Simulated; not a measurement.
Starting geometry of a relaxation of a model of amorphous Si₂₂Ti₂O₄₈, as a machine-learned potential (CHGNet) left it. It is a model cell: composition and starting density were chosen by hand, and all elements were melted together.

```
CELL_PARAMETERS angstrom
     10.36324     0.00000     0.00000
      0.00000    10.36324     0.00000
      0.00000     0.00000    10.36324
ATOMIC_POSITIONS crystal
  Si 0.57189 0.81036 0.42141
  Si 0.04004 0.81810 0.45505
  Si 0.92419 0.90341 0.20095
  Si 0.70753 0.00071 0.59499
  Si 0.47721 0.59124 0.59648
  Si 0.62697 0.30179 0.27480
  Si 0.24445 0.66232 0.78875
  Si 0.93077 0.54427 0.39525
  Si 0.12453 0.33944 0.48099
  Si 0.19379 0.01692 0.10946
  Si 0.75892 0.49400 0.63917
  Si 0.12481 0.25012 0.69058
  Si 0.57511 0.98582 0.84963
  Si 0.04013 0.85913 0.74874
  Si 0.75308 0.10810 0.07144
  Si 0.96799 0.59993 0.84282
  Si 0.73606 0.22008 0.53258
  Si 0.39020 0.80123 0.99774
  Si 0.85809 0.62198 0.10750
  Si 0.40631 0.34069 0.45413
  Si 0.38367 0.14114 0.66751
  Si 0.01583 0.12720 0.91227
  Ti 0.31299 0.97593 0.39137
  Ti 0.58218 0.61742 0.18061
  O  0.25012 0.17435 0.74564
  O  0.02700 0.66179 0.43555
  O  0.08449 0.19597 0.54176
  O  0.83367 0.09638 0.56647
  O  0.02143 0.24584 0.80755
  O  0.30835 0.68609 0.92945
  O  0.49774 0.85716 0.89570
  O  0.73811 0.27894 0.38655
  O  0.94753 0.56020 0.99421
  O  0.18985 0.80482 0.74237
  O  0.14041 0.13043 0.01152
  O  0.02239 0.99333 0.82776
  O  0.63748 0.71390 0.31597
  O  0.64696 0.04562 0.97492
  O  0.87982 0.55098 0.24662
  O  0.59897 0.44920 0.23067
  O  0.86074 0.52807 0.75321
  O  0.41952 0.27957 0.59895
  O  0.60853 0.12402 0.55936
  O  0.01167 0.40968 0.40135
  O  0.48942 0.26171 0.34463
  O  0.69042 0.88422 0.49359
  O  0.25693 0.06503 0.24629
  O  0.47680 0.08946 0.78332
  O  0.87920 0.15202 0.98712
  O  0.46899 0.90690 0.35090
  O  0.34785 0.04183 0.55034
  O  0.81139 0.54385 0.49857
  O  0.70770 0.61310 0.05993
  O  0.99630 0.86682 0.59789
  O  0.49011 0.73295 0.53126
  O  0.80897 0.00800 0.17911
  O  0.14975 0.39674 0.62935
  O  0.67564 0.22202 0.14828
  O  0.68476 0.94837 0.74129
  O  0.74731 0.33666 0.63570
  O  0.88362 0.77364 0.12653
  O  0.29884 0.92257 0.03944
  O  0.25809 0.34040 0.39868
  O  0.94752 0.75536 0.82332
  O  0.06334 0.93600 0.13973
  O  0.94090 0.88675 0.35506
  O  0.61485 0.55371 0.66655
  O  0.45713 0.72485 0.11759
  O  0.45121 0.49029 0.47714
  O  0.35475 0.59985 0.69500
  O  0.18986 0.85506 0.42172
  O  0.11863 0.56919 0.80793
```

Level of theory: PBE, scalar-relativistic without spin-orbit coupling (plane waves to 420 eV, PAW). Sampling: the zone centre alone; Fermi-Dirac width 0.02 eV; no spin polarisation. The cell may change its volume and shape.

Bonds are counted up to Si-Si 2.60 Å, Si-Ti 2.78 Å, Si-O 1.90 Å, Ti-Ti 3.12 Å, Ti-O 2.49 Å, O-O 1.58 Å. Two cations that share two anions don't count as bonded, nor two that share one unless they lie closer than Si-Si 2.38 Å, Si-Ti 2.71 Å, Ti-Ti 3.04 Å.

Question: What does the relaxation do?

Answer: The energy falls by 8 meV/atom in 13 steps, and the largest force component goes from 0.38 to 0.022 eV/Å. Self-consistency was reached. The volume changes by +2.0 %, to 1135.7 Å³ (the energy change holds a step of up to some meV/atom where a fresh plane-wave basis is taken at the new cell). Stress components of up to 0.0 GPa stay. Mean coordination at one set of cut-offs (metal atoms count anions alone where O, N, F or Cl are present): Si 4.00 to 4.00, Ti 4.00 to 4.00, O 2.00 to 2.00.

Question: Which 12 atoms move most, and how (Å, apart from the cell's own change and a common shift)?

Answer: 
```json
[
 {"atom": "O50", "dx": "-0.26", "dy": "-0.29", "dz": "0.04"},
 {"atom": "O29", "dx": "-0.15", "dy": "-0.27", "dz": "-0.12"},
 {"atom": "O46", "dx": "-0.21", "dy": "0.19", "dz": "-0.16"},
 {"atom": "O60", "dx": "0.28", "dy": "-0.01", "dz": "-0.09"},
 {"atom": "O55", "dx": "0.21", "dy": "-0.06", "dz": "0.18"},
 {"atom": "O63", "dx": "0.02", "dy": "0.26", "dz": "0.09"},
 {"atom": "O57", "dx": "-0.22", "dy": "-0.10", "dz": "0.12"},
 {"atom": "O67", "dx": "0.10", "dy": "-0.15", "dz": "0.14"},
 {"atom": "O36", "dx": "-0.09", "dy": "-0.18", "dz": "0.09"},
 {"atom": "O71", "dx": "-0.16", "dy": "0.11", "dz": "0.12"},
 {"atom": "O54", "dx": "-0.22", "dy": "-0.01", "dz": "0.05"},
 {"atom": "O43", "dx": "0.06", "dy": "0.21", "dz": "0.00"}
]
```
